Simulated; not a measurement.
Cost and result by functional for the adsorption energy of CH3 on the 1x1 (110) surface of bcc Mo, one in a 2x2 cell, started at the site 'top Mo', in the program (plane waves, PAW). Single points on the PBE structure, on one kind of machine; costs are rough ratios of the slab run's core time (references not counted) to the cheapest single point. r2SCAN's cost holds its higher cutoff (500 against 420 eV). Differences are taken against r2SCAN for comparison alone: no measured value is at hand, so the table doesn't rank accuracy.

Slab: 20 atoms, 6.5 Å thick at the start under the adsorbate (thin: gaps and levels are the slab's own); k 6x6x1, smearing 0.1 eV, dipole-corrected; 8 atoms held, the rest relaxed; no symmetry held; spin-polarised, no spin-orbit, no U, no dispersion correction. The starting moment vanished. At the end it is bonded to 3 Mo. In PBE it is, or lies within 0.03 eV of, the lowest of the starts that converged. These notes are the PBE run's. r2SCAN: The program's check for a lower electronic state was not made. Adsorption energies are against CH4(g) − ½ H2(g). A negative adsorption energy means that the adsorbate is more stable on the surface than in its reference.

| functional | relative cost | adsorption energy (eV) | less r2SCAN (eV) |
|---|---|---|---|
| RPBE | 1 | 0.31 | 0.43 |
| r2SCAN | 2 | -0.12 | 0.00 |
| PBE (the relaxed run's value) | – | 0.03 | 0.15 |

The values span 0.43 eV, while the single points' costs differ by a factor of roughly 2. Differences are of unrounded values.

The program is a code for electronic structure.
